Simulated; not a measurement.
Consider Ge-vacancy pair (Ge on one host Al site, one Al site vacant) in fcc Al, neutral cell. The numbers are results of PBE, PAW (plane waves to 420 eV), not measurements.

Cell of 32 host sites held at the relaxed PBE lattice; a 4×4×4 k-point mesh shifted by half a step; Fermi-Dirac width 0.10 eV, spin-restricted; finite-size errors left in. Energies are static. Forms of the defect that were not tried may lie lower. The order of the sites in energy changes with the mesh.

Barriers: single points on a 6×6×6 k-point mesh shifted by half a step at the bands' geometries.

The step: one Al atom jumps into the vacancy from a nearby Al site (Ge-vacancy distance between ideal sites 2.86 → 4.95 Å); the atom moves 2.76 Å along (0.48, -0.48, 0.00) of the unit cell; the moving atom starts with neighbours Al at 2.81, 3 Al at 2.82, Al at 2.85, Al at 2.86, 4 Al at 2.88, Al at 2.89 Å and ends with 2 Al at 2.81, 2 Al at 2.82, Al at 2.85, Al at 2.87, 2 Al at 2.88, Al at 2.90, Al at 2.92; Ge at 2.91 Å.

Q: What is the computed migration barrier of this step (PBE, PAW)?

A: 0.60 eV forward and 0.47 eV backward. At the saddle the moving atom has neighbours 4 Al at 2.63, 2 Al at 3.09, Al at 3.13, Al at 3.15 Å. The program found a first-order saddle point.
